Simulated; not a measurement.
The starting structures come from a database of crystals and need not be the phases stable at ambient conditions.

Inside the gap of an insulator the Bloch states are evanescent, with a wavenumber k + iκ along the transport direction.

Given:

```yaml
crystal:
  lattice:
    - [7.10155, 0.00000, 0.00000]
    - [0.65751, 7.44267, 0.00000]
    - [-3.22202, 3.72133, 3.74959]
  atoms:
    - { symbol: Ca, position: [0.74554, 0.86336, 0.00000] }
    - { symbol: Ca, position: [0.25446, 0.13664, 0.00000] }
    - { symbol: H, position: [0.20627, 0.82345, 0.53558] }
    - { symbol: H, position: [0.79373, 0.17655, 0.46442] }
    - { symbol: H, position: [0.32931, 0.64097, 0.53558] }
    - { symbol: H, position: [0.67069, 0.35903, 0.46442] }
    - { symbol: C, position: [0.10393, 0.39607, 0.20786] }
    - { symbol: C, position: [0.89607, 0.60393, 0.79214] }
    - { symbol: Cl, position: [0.63167, 0.23803, 0.00000] }
    - { symbol: Cl, position: [0.36833, 0.76197, 0.00000] }
    - { symbol: O, position: [0.06090, 0.43184, 0.35934] }
    - { symbol: O, position: [0.93910, 0.56816, 0.64066] }
    - { symbol: O, position: [0.29844, 0.20882, 0.35934] }
    - { symbol: O, position: [0.70156, 0.79118, 0.64066] }
    - { symbol: O, position: [0.18604, 0.81396, 0.37208] }
    - { symbol: O, position: [0.81396, 0.18604, 0.62792] }
```

Space group of this cell: C2/m. The cell is taken as given; by r2SCAN its mean pressure is -3.3 GPa.

Transport runs along the normal of the first two printed cell vectors.

The gap is the functional's own, uncorrected, and κ follows it; spin-orbit coupling is left out. Mid-gap values are interpolated between the computed energies.

Problem. State the band gap and the smallest decay constant κ at mid-gap according to the program with r2SCAN.

Solution. Gap 4.01 eV on a 8×8×8 mesh; κ = 0.463 1/Å, at (0.500, 0.500) of the in-plane reciprocal vectors. At the zone centre, at the nearest computed energy, the slowest state has κ = 0.58 1/Å.
